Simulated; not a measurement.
Base system: HgSe in the zinc blende structure (space group F-43m, No. 216; a = 6.133 Å).

Level of theory: PBEsol, PAW, 420 eV (spin-orbit coupling left out).

One change was made to it. Results:

| quantity | base | after |
|---|---|---|
| band gap | zero | zero |
| shortest interatomic distance | 2.656 Å | 2.560 Å |

### Question
What was done to the base?
A) pressure −2 GPa
B) pressure 7.5 GPa
C) pressure 0.7 GPa
D) pressure −1 GPa
E) pressure 3 GPa

### Answer
B, pressure 7.5 GPa. For comparison, the shortest interatomic distance in the other runs: pressure −1 GPa gives 2.674 Å; pressure −2 GPa gives 2.695 Å; pressure 0.7 GPa gives 2.644 Å; pressure 3 GPa gives 2.611 Å.

A case with no gap was solved on a k-mesh chosen for an insulator, which is coarse for it. Spin-orbit coupling, missing from the scalar runs, can matter with Hg. Load acts through the strain it causes; cell and atoms are relaxed under it. No phonon test of stability was made. Tetrahedral semiconductors of this kind turn to denser phases somewhere between about 1 and 50 GPa; those were not computed, so compressed cells here can lie past the real transition. All final runs are without spin polarisation. Zinc blende HgSe is known as a semimetal with inverted bands, so the base's zero gap is expected.
